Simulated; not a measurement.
Consider GaSe in the beta-GaS type structure (space group P6_3/mmc, No. 194; a = 3.7536 Å, c = 16.1179 Å; layered, stacked along the Cartesian z axis).

Calculations: r2SCAN+rVV10 (PAW; 500 eV plane waves; spin-orbit coupling left out).

Before the change:

```
Item                                   Value
---------------------  ---------------------
Gap character                    direct at Γ
Valence-band top at Γ  0.00, -1.26, -1.26 eV
Smallest direct gap                  1.47 eV
Band gap                             1.47 eV
```

Modification: a hydrostatic pressure of 4.5 GPa.

Problem. Predict the new gap character, valence-band top at Γ, smallest direct gap and band gap.

Solution. The gap character goes from direct at Γ to indirect, Γ → K; the valence-band top at Γ (three highest levels, from the VBM) changes from 0.00, -1.26, -1.26 eV to 0.00, -1.38, -1.38 eV; the smallest direct gap increases by 0.168 eV to 1.63 eV; the band gap shrinks by 0.38 eV, from 1.47 eV to 1.09 eV.

Load acts through the strain it causes; cell and atoms are relaxed under it. Whether these cells are dynamically stable was not tested.
